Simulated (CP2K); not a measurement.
# A short convergence ladder for SrO (Fm-3m, 2 atoms in the cell)

```
SrO
1.0
    3.63043     0.00000     0.00000
    1.81521     3.14404     0.00000
    1.81521     1.04801     2.96423
Sr O
1 1
Direct
  0.00000   0.00000   0.00000
  0.50000   0.50000   0.50000
```

Base method: CP2K 2026.2 with PBEsol, GPW, DZVP-MOLOPT-SR-GTH basis, GTH-PBE potentials (GTH_POTENTIALS).

Base settings: CUTOFF = 500 Ry; REL_CUTOFF = 50 Ry; SMEAR/METHOD = FERMI_DIRAC; ELECTRONIC_TEMPERATURE = 580.23 K; KPOINTS/SCHEME = MONKHORST-PACK 4 4 4; GAMMA_CENTERED = T; XC_FUNCTIONAL = PBE:PBESOL; Sr/BASIS_SET = DZVP-MOLOPT-SR-GTH; Sr/POTENTIAL = GTH-PBE-q10; O/BASIS_SET = DZVP-MOLOPT-SR-GTH.

**The size of the supercell around a displaced atom**

On SrO (Fm-3m, 4 atoms in the cell), and larger cells.

Steps: 2 x 1 x 1 supercell, one Sr atom moved by 0.02 angstrom along a cubic axis (the direction a1 + a2 - a3 of the cell above); 2 x 2 x 1 supercell, with the same displacement; and so on, with the mesh thinned in proportion.

Only quantities that move along the ladder and can be compared are tabulated.

```tsv
atoms	largest change of a force by the displacement (eV/Å)
4	0.1254
8	0.1601
16	0.1520
```

Smallest size that holds the largest change of a force by the displacement within 0.005 eV/Å: not settled: the last two steps still differ by 0.0081 eV/Å, over half the tolerance, so the ladder does not show it.

On the base run: the starting cell has typed, rounded lattice constants, without a prior relaxation at this level. Its lattice was rescaled by up to half a per cent. Values carry the incompleteness of an atom-centred basis. The potentials were made for another functional than the one used.

Geometry of the run shown, against that cell: 2 x 2 x 2 supercell, one Sr atom moved by 0.02 angstrom along the same cubic axis.
